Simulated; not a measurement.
Start of a relaxation of anatase TiO2 (0 0 1) on zinc-blende GaP (0 0 1) (film strained to the substrate, started from cuts of the bulks and a machine-learned relaxation; slabs Ga5P6 and Ti8O16, which can lie off the formulas), prepared with a machine-learned potential:

```xyz
35
Lattice="3.8942 0.0000 -0.0010 0.0000 3.8942 0.0341 -1.9566 -0.6673 33.8090" Properties=species:S:1:pos:R:3 pbc="T T T"
Ga    -0.0028     0.3199     4.8431
Ga     1.9448     2.3822     2.0634
Ga    -0.0110     0.1437    10.3893
Ga     1.9406     2.1534     7.6314
Ga     1.9352     2.0665    13.2257
P     -0.0015     2.2921     3.5229
P      1.9490     0.4689     0.7444
P     -0.0074     2.1070     9.0044
P      1.9441     0.2306     6.2316
P     -0.0140     2.0842    14.5071
P      1.9365     0.1326    11.7100
Ti     0.1910     0.1698    16.0936
Ti     1.9365     0.1690    23.1987
O     -0.0123     0.1806    23.5853
O     -0.0348     2.1232    16.5563
O      1.9498     0.1762    15.9339
O      0.0055     0.1666    18.1174
Ti     1.9231     2.2013    20.8729
Ti    -0.0490     2.0047    18.5557
O      1.9297     2.0973    18.9167
O      1.9253     0.1971    21.2442
O     -0.0222     2.1397    20.5099
O      1.9335     2.1358    22.8564
Ti    -0.0107     0.2115    25.5343
Ti     1.9380    -0.1057    32.6008
O     -0.0091     0.0887    32.9216
O     -0.0103     2.1329    25.9568
O      1.9359     0.1958    25.1865
O     -0.0091     0.1661    27.5295
Ti     1.9388     1.9797    30.2426
Ti    -0.0086     2.1677    27.9059
O      1.9381     2.1074    28.3105
O      1.9387     0.0364    30.6760
O     -0.0086     2.0122    29.9083
O      1.9381     1.9730    32.2771
```

The numbers are results of PBE (plane waves to 420 eV, PAW), not measurements. Scalar-relativistic, without spin–orbit coupling; the runs are not spin-polarised. Its k-point mesh 6×6×1, Fermi–Dirac width 0.05 eV.

Held fixed: cell quantities a, b, gamma; free forces relaxed under 0.04 eV/Å.

**Question.** What does it relax into, and how much energy is released?

**Answer.** The energy falls by 1.114 eV, and the end has space group P1.

```xyz
35
Lattice="3.8941 -0.0003 0.0280 0.0000 3.8942 0.0397 -1.7039 -0.6181 33.7359" Properties=species:S:1:pos:R:3 pbc="T T T"
Ga     0.1701     0.5392     4.9166
Ga     2.1026     2.5146     2.1838
Ga     0.1248     0.4750    10.4156
Ga     2.0922     2.4580     7.7000
Ga     2.0212     2.5173    13.2490
P      0.1580     2.5003     3.5589
P      2.5556     0.5805     0.8862
P      0.1347     2.4379     9.0633
P      2.1061     0.5249     6.3072
P      0.0644     1.8657    14.3704
P      2.0611     0.5374    11.8141
Ti     0.4202     0.1244    16.0728
Ti     2.0567     0.0938    23.1998
O      0.1030     0.0885    23.5272
O      0.1055     2.1081    16.0864
O      2.1257     0.1114    15.7899
O      0.1843     0.1653    18.0114
Ti     2.0773     2.0572    20.8966
Ti     0.1253     2.0730    18.6080
O      2.0959     2.0945    18.8495
O      2.0692     0.1133    21.1885
O      0.1286     2.0661    20.4519
O      2.0561     2.0433    22.8189
Ti     0.0890     0.0583    25.5080
Ti     2.1419    -0.0141    32.4527
O      0.1163    -0.0212    33.1074
O      0.0874     2.0090    25.8983
O      2.0395     0.0692    25.1504
O      0.0711     0.0423    27.4857
Ti     1.9924     1.9563    30.1798
Ti     0.0652     2.0022    27.8499
O      2.0137     1.9838    28.2607
O      1.9556     0.0051    30.5710
O      0.0509     1.9598    29.8611
O      2.0959     1.9350    32.2536
```
